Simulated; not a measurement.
Base system: AlRu in the CsCl type structure (space group Pm-3m, No. 221; a = 2.9832 Å; relaxed with 0.1 eV smearing). Axes: x, y, z lie along the cube axes.

Structures relaxed with r2SCAN (PAW, scalar-relativistic without spin-orbit coupling).

Base:

Simulated powder pattern, Cu Kα1, λ = 1.54056 Å (kinematic, ideal powder, no thermal factors, no anomalous dispersion; the 10 strongest lines at most, above 2 %, up to 2θ = 90°):

```
2θ (°)  I/Imax (%)    hkl
------  ----------  -----
29.93           47  (100)
42.84          100  (110)
53.13           12  (111)
62.18           16  (200)
70.53           15  (210)
78.47           32  (211)
```

After one change:

Simulated powder pattern, Cu Kα1, λ = 1.54056 Å (kinematic, ideal powder, no thermal factors, no anomalous dispersion; the 10 strongest lines at most, above 2 %, up to 2θ = 90°):

```tsv
2θ (°)	I/Imax (%)
29.99	93
42.82	100
43.03	99
53.33	17
62.32	31
70.54	15
70.84	14
78.28	16
78.72	32
78.86	16
```

Task: Which of these changes matches the shifts?
A) biaxial strain −1.67 %, plane normal [111], relaxed out of plane
B) biaxial strain −0.42 %, plane normal [111], relaxed out of plane
C) biaxial strain −0.83 %, plane normal [111], relaxed out of plane
D) biaxial strain −2.50 %, plane normal [111], relaxed out of plane

Result: B, biaxial strain −0.42 %, plane normal [111], relaxed out of plane. Its volume per atom is 13.20 Å³ against 13.27 Å³, and its space group is R-3m (No. 166).

Whether these cells are dynamically stable was not tested. The final runs are not spin-polarised.
